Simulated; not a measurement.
## CO on monolayer 1H WS2, one in a 3x3 cell, started at the site 'bridge S-S (span 3.2 Å)'

Host crystal: monolayer 1H WS2, with a band gap (PBE, scalar-relativistic without spin-orbit coupling).

Calculation: PBE with D3(BJ) dispersion (plane waves to 420 eV, PAW).

Model: 29-atom slab, 2x2x1 mesh, Fermi-Dirac 0.01 eV, dipole correction, 1 atoms held, the rest relaxed; no symmetry held; no spin, no spin-orbit, no U. At the end no host atom lies within bonding distance. In D3-corrected PBE it is, or lies within 0.03 eV of, the lowest of the starts that converged.

```yaml
adsorption energy against CO(g): -0.15 eV
change_of_the_step_from_the_bottom_to_the_top_vacuum_level_against_the_clean_slab: -0.010 eV
energy_released_by_relaxation: 1.16 eV
height of the binding atom over the mean of the host atoms within 0.3 Å of the top one: 303.7 pm
nearest_host_atoms_of_the_binding_atom: S at 3.43 Å, S at 3.43 Å, S at 4.06 Å
largest_move_of_a_host_atom: 0.01 Å
cost: around 21 core-minutes (rough)
```

A negative adsorption energy means that the adsorbate is more stable on the surface than in its reference.
